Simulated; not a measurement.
## SrTe under a change: uniaxial strain ε_zz = −1.50 %

The parent structure is SrTe in the rock salt structure (space group Fm-3m, No. 225; a = 6.6067 Å). Axes: x, y, z lie along the cube axes.

The change: uniaxial strain ε_zz = −1.50 %, all other strain components held at zero; the atoms relax in the strained cell.

The values are results of plane-wave PAW DFT at the PBEsol level (unnamed code 420 eV), without spin-orbit coupling, not measurements. k-mesh 9×9×9 (Γ-centred); smearing 0.05 eV (Fermi–Dirac).

```csv
quantity,base,changed,shift
volume per atom,36.05 Å³,35.51 Å³,-0.54 Å³
space group,Fm-3m (No. 225),I4/mmm (No. 139),–
shortest interatomic distance,3.303 Å,3.254 Å,-0.0495 Å
energy relative to the base (free energy F),0 meV/atom,+2.3 meV/atom,+2.3 meV/atom
"pressure (mean of the normal stresses, compression positive)",0.00 GPa,0.58 GPa,+0.58 GPa
band gap,1.57 eV,1.51 eV,-0.06 eV
gap character,–,"indirect, Γ → M",–
smallest direct gap,2.33 eV,2.28 eV,-0.05 eV
electron mass,"1.3 mₑ along k, 0.24 mₑ across (at X)","1.3 mₑ along k, 0.24 mₑ across (at X)",–
"valence-band top at Γ (three highest levels, from the VBM)","0.00, 0.00, 0.00 eV","0.00, -0.02, -0.02 eV",–
"stress (xx, yy, zz, yz, xz, xy; compression positive)",–,"(0.16, 0.16, 1.43, 0.00, 0.00, 0.00) GPa",–
```

Cost of the whole job for the changed cell (relaxation, final SCF and bands): around 20 core-seconds (rough).

With Te present, leaving out spin-orbit coupling can change the band edges. Effective masses come from finite differences of ±0.01 Å⁻¹. Along k means along the line from Γ to the band edge. Stability against distortions was not tested. k-point labels follow each cell's own Brillouin zone.
